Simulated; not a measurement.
Structures of equal composition on the (100) surface of rock-salt TiN: Sc on all Ti sites of the second plane; Sc on all Ti sites of the top plane. The slabs share one bottom face, and each structure is named by its start. These are constructed structures in small cells; real faces may alloy, dewet or reconstruct in larger ones, and not all known structures of the face are among them. Slabs of about 10 Å with all that they carry, Fermi-Dirac smearing of 0.1 eV. Bottom of the slabs: a bare face, its two planes held. Relaxed from the named starts with such symmetry as they have, on meshes of like density; energies extrapolated to zero smearing; no spin-orbit coupling, no U. Spin-polarised runs, if any, are marked in brackets, and their order is one that fits the cell; the others ran without spin.

Host crystal: rock-salt TiN, a metal or without a clear band gap (PBE).

Level of theory: r2SCAN, at the PBE geometry (plane waves to 500 eV, PAW).

Question: Put the candidates in order of energy per 1x1 cell, lowest first, for r2SCAN, at the PBE geometry.

Answer: Sc on all Ti sites of the top plane (0.000 eV), Sc on all Ti sites of the second plane (0.314 eV)
